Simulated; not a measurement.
PbF2 under a change: uniaxial strain ε_zz = −0.50 %

Start from PbF₂ in the fluorite structure (space group Fm-3m, No. 225; a = 6.0007 Å). Axes: x, y, z lie along the cube axes.

The change: the cell is compressed by 0.50 % along z with no lateral relaxation, atoms relaxed at fixed cell.

The values are results of PBE/PAW, no spin-orbit coupling, not measurements. Settings: 10×10×10 k-points, 0.05 eV Fermi–Dirac smearing.

The volume per atom decreases by 0.09 Å³ to 17.92 Å³ and the energy stays essentially unchanged. The pressure (mean of the normal stresses, compression positive) goes from zero to 0.34 GPa and the band gap falls by 0.02 eV (4.42 eV → 4.40 eV). The gap character is indirect, P → M and the smallest direct gap stays 4.56 eV. The electron mass changes from 2.5 mₑ along k, 0.51 mₑ across (at X) to 2.7 mₑ along k, 0.50 mₑ across (at X) and the valley order (the lowest conduction-band minima on the path, energy above the VBM, named in the base's zone) goes from X along ⟨100⟩ 4.42 eV; L along ⟨111⟩ 5.03 eV; a point along ⟨110⟩, about 0.6 Å⁻¹ from Γ 5.40 eV to X along [001] 4.40 eV; X along [100] 4.42 eV; L along [1-11] 5.02 eV; a point along [1-10], about 0.6 Å⁻¹ from Γ 5.40 eV. The stress (xx, yy, zz, yz, xz, xy; compression positive) comes out as (0.25, 0.25, 0.52, 0.00, 0.00, 0.00) GPa.

With Pb present, leaving out spin-orbit coupling can change the band edges. Masses are band curvatures over ±0.01 Å⁻¹ around the edge. Along k means along the line from Γ to the band edge. No phonon test of stability was made. Labels are those of the standard path for the cell's own space group.
